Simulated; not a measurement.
LiNbO3 (R3c), PBE, rigid bands. Condition of this run: functional PBE, cell relaxed with it. Band gap 3.536 eV, N_c = 6.64e20 cm⁻³ and N_v = 5.87e20 cm⁻³ at 300 K, conductivity masses along x (a = (5.19, 0.00, 0.00) Å; b = (2.59, 4.91, 0.01) Å; c = (0.00, 2.73, 8.56) Å) of 2.05 mₑ (electrons) and 3.00 mₑ (holes). Take k_BT = 0.02585 eV.

Problem. A film of it is 5 nm thick, with its normal along the direction named. Estimate the confinement energies in an infinite well.

Solution. ħ²π²/(2m t²) = 0.376 eV·nm²/(m/mₑ × t²) gives 7.34 meV for electrons and 5.01 meV for holes, so the gap would widen to about 3.55 eV. Finite barriers and nonparabolic bands lower this, and with several valleys or bands the heaviest mass along the normal sets the lowest level, not this average.

Problem. Find the intrinsic carrier density and the intrinsic Fermi level.

Solution. n_i = √(N_c N_v) exp(−E_g/2k_BT) = 1.2e-9 cm⁻³. The level lies (k_BT/2) ln(N_v/N_c) = -2 meV from mid-gap (positive towards the conduction band). Each 0.1 eV added to the gap lowers n_i by a factor of 6.9.

Problem. What thermal injection velocity √(2k_BT/πm) limits a ballistic channel along the direction named?

Solution. 3.76e6 cm/s for electrons and 3.11e6 cm/s for holes, a ratio of √(m_h/m_e) = 1.21, for dilute carriers.

Rigid bands with the computed gap; masses take one relaxation time for all states. Spin-orbit coupling is left out; where it splits the top of the valence band, N_v and the p-type Seebeck coefficient come out somewhat high without it.
